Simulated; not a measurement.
**A constructed model of the (111) surface of fcc Ag, a pseudomorphic layer of Rh in the other hollow (bottom of the slab: a bare face, its two planes held)**

Computed with PBE (plane waves to 420 eV, PAW).

Set-up: 7 atoms, 14.4 Å thick at the start with caps and adatoms; mesh 15x15x1; 0.1 eV smearing; dipole correction on; 2 atoms held, the rest relaxed; held to the start's symmetry, so lower structures may exist; no spin, no spin-orbit, no U. In PBE it lies 0.01 eV a 1x1 cell over the lowest computed structure of the same composition (a pseudomorphic layer of Rh in the host's stacking).

- work function of the top face = 5.34 eV
- energy released by relaxation = 0.085 eV
- cost = roughly 100 core-seconds
